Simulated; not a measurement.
```xyz
10
Lattice="3.1842 0.0000 0.0000 -1.5921 2.7576 0.0000 0.0000 0.0000 26.0729" Properties=species:S:1:pos:R:3 pbc="T T T"
Cd     0.0000     0.0000     0.0068
Cd     0.0000     1.8384     2.6190
Cd     0.0000     3.6768     5.2278
Cd     0.0000     0.0000     7.8311
Cd     0.0000     1.8384    10.4292
Cd     0.0000     3.6768    13.0273
Cd     0.0000     0.0000    15.6305
Cd     0.0000     1.8384    18.2393
Cd     0.0000     3.6768    20.8516
Cd     0.0000     1.8384    23.4656
```

The numbers are results of PBE (plane waves to 420 eV, PAW), not measurements. No spin–orbit coupling. Its k-point mesh 27×27×5, Fermi–Dirac width 0.1 eV.

Task: This stack holds a planar fault. Which, and at what energy?

Result: 1 × extrinsic fault in 3C of Cd (in a parent form that need not be the stable one), layers hccccccchc; about 30 mJ/m² each.
